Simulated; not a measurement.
Functionals compared on a N vacancy (surface) in a 2x2 cell of the 1x1 (10-10) surface of wurtzite GaN (cut with top plane Ga + N), in the program (plane waves, PAW). The structure was relaxed with PBE; the other rows are single points on it, each with its references at the same level. Cutoff 420 eV (500 eV for r2SCAN). The points keep PBE's geometry, so the relaxation of a polaron and the settling of charge on one site are left out. All three functionals used the mesh 3x2x1. The formation energy is that of the neutral vacancy, with the removed N counted as half an N2 molecule.

Host crystal: wurtzite GaN, with a band gap (PBE, scalar-relativistic without spin-orbit coupling).

Model: 63-atom slab, 9.3 Å thick at the start (thin: gaps and levels are the slab's own), 3x2x1 mesh, Fermi-Dirac 0.01 eV, dipole correction, 16 atoms held, the rest relaxed; held to the start's symmetry, so lower structures may exist; spin-polarised from one start with parallel moments (other orders not tried), ending with about 1.0 μB a cell; orders that need a larger cell were not tried, no spin-orbit, no U. These notes are the PBE run's. r2SCAN: The program's check for a lower electronic state was not made. HSE06: The program's check for a lower electronic state was not made.

| functional | formation energy (eV) | magnetic moment of the cell (μB) |
|---|---|---|
| PBE | 1.54 | 1.00 |
| r2SCAN | 2.02 | 1.00 |
| HSE06 | ? | 1.00 |

Task: Some entries are withheld; supply them.

Result: 
- HSE06, formation energy (eV): 1.92

The program is a quantum-chemistry and plane-wave code.
